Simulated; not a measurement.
**Effect of uniaxial strain ε_yy = +5.59 % on Ce**

Start from Ce in the fcc (Cu type) structure (space group Fm-3m, No. 225; a = 4.751 Å; relaxed with 0.1 eV smearing). Axes: x, y, z lie along the cube axes.

The change: the cell is stretched by 5.59 % along y with no lateral relaxation, atoms relaxed at fixed cell.

Method: PBE, PAW, cutoff 420 eV, scalar-relativistic without spin-orbit coupling, earlier PAW set. k-mesh 24×24×24 (Γ-centred); smearing 0.1 eV (Fermi–Dirac).

| quantity | base | changed | shift |
|---|---|---|---|
| volume per atom | 26.81 Å³ | 28.30 Å³ | +1.498 Å³ |
| space group | Fm-3m (No. 225) | I4/mmm (No. 139) | – |
| shortest interatomic distance | 3.359 Å | 3.359 Å | 0.000 Å |
| energy relative to the base (free energy F) | 0 meV/atom | +13 meV/atom | +13 meV/atom |
| pressure (mean of the normal stresses, compression positive) | 0.0 GPa | -1.7 GPa | -1.7 GPa |
| band gap | zero | zero | – |
| stress (xx, yy, zz, yz, xz, xy; compression positive) | – | (-1.2, -2.7, -1.2, 0.0, 0.0, 0.0) GPa | – |

Final structure:

```xyz
1
Lattice="0.0000 2.5082 2.3754 2.3754 0.0000 2.3754 2.3754 2.5082 0.0000" Properties=species:S:1:pos:R:3 pbc="T T T"
Ce     0.0000     0.0000     0.0000
```

Open 4f shells without U are poorly described, and the f state was not checked. Whether these cells are dynamically stable was not tested. Starting moments died away, wholly or in part, for the base; another magnetic solution may exist. The final runs are not spin-polarised.
